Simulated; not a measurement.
The starting structures come from a database of crystals and need not be the phases stable at ambient conditions.

Data:

```
CELL_PARAMETERS angstrom
      3.68318     0.00000     0.00000
     -1.84159     3.18973     0.00000
      1.84159     1.06324     3.00730
ATOMIC_POSITIONS crystal
  Mg 0.00000 0.00000 0.00000
  S  0.00000 0.50000 0.50000
```

Space group of this cell: Fm-3m, rock salt. The cell is taken as given.

All values below come from r2SCAN (plane waves, PAW).

The current runs along the normal of the first two printed vectors; no spin-orbit coupling. Scaled by the factor s: all lengths (ions clamped). Meshes 12×12×12 and 12×12 across the current in all rows.

```csv
s,mean pressure (GPa),slowest mid-gap decay constant κ (1/Å)
0.98,5.1,0.251
1.00,-0.3,0.241
1.02,-4.4,?
```

Q: Take the slope of the slowest mid-gap decay constant κ against ln s from the two given rows, extrapolate to s = 1.02, and say what the run there gives.

A: Slope = (0.251 − 0.241) / ln 0.98 = -0.495 1/Å. The line gives 0.241 + (-0.495) × ln 1.02 = 0.231 1/Å. The run gives 0.230 1/Å, which agrees with the line within the rounding of the values.
